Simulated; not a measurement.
**Worked sum: reaction energy**

Consider the reaction energy. Reaction: InN (zinc blende) + GaP (zinc blende) → GaN (zinc blende) + InP (zinc blende). A negative value means that the right-hand side lies lower.

GaN (zinc blende, F-43m), 2 atoms in the cell. Conventional cell: a = b = c = 4.549 Å, α = β = γ = 90.00°.

InP (zinc blende, F-43m), 2 atoms in the cell. Conventional cell: a = b = c = 5.961 Å, α = β = γ = 90.00°.

InN (zinc blende, F-43m), 2 atoms in the cell. Conventional cell: a = b = c = 5.049 Å, α = β = γ = 90.00°.

GaP (zinc blende, F-43m), 2 atoms in the cell. Conventional cell: a = b = c = 5.5057 Å, α = β = γ = 90.00°.

Setting: static, neutral cells (PAW) whose structures rest at the PBE level. The program runs with its PAW set soft_1. Other levels take these structures, unless marked own geometry. The lattices are those relaxed with PBE, so at other levels the solids can be strained, which adds to the spread. A dispersion term (D3(BJ), or D4 for r2SCAN) was computed beside these levels and is taken off wherever the name lacks it. The runs are scalar-relativistic, without spin-orbit coupling.

Total energies of the cells in eV, at zero smearing width. They compare only within one column; the weights balance every element.

| cell | atoms | weight | r2SCAN | r2SCAN (own geometry) |
|---|---|---|---|---|
| GaN (zinc blende) | 2 | +1 | -4176.36081 | -4176.37613 |
| InP (zinc blende) | 2 | +1 | -6371.79411 | -6371.80182 |
| InN (zinc blende) | 2 | −1 | -5996.84750 | -5996.85906 |
| GaP (zinc blende) | 2 | −1 | -4550.48212 | -4550.49158 |

r2SCAN: (-4176.36081) + (-6371.79411) − (-5996.84750) − (-4550.48212) = -0.825 eV.

r2SCAN (own geometry): (-4176.37613) + (-6371.80182) − (-5996.85906) − (-4550.49158) = -0.827 eV.

What follows from the r2SCAN value: Per mole of the reaction as written, -0.825 eV × 96.485 = -79.6 kJ.
